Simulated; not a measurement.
AlCl3 (C2/m, No. 12), treated with PBE-D3(BJ) (plane waves, PAW).

Numerical settings: plane-wave cutoff 500 eV, scalar-relativistic PAW data made under PBE.

Computed at the level's own relaxed cell.

Predict the equilibrium volume per atom.


equilibrium volume per atom: 22.47 Å³/atom

Computing time: around 8 core-minutes (rough).

The program is a quantum-chemistry and plane-wave code.
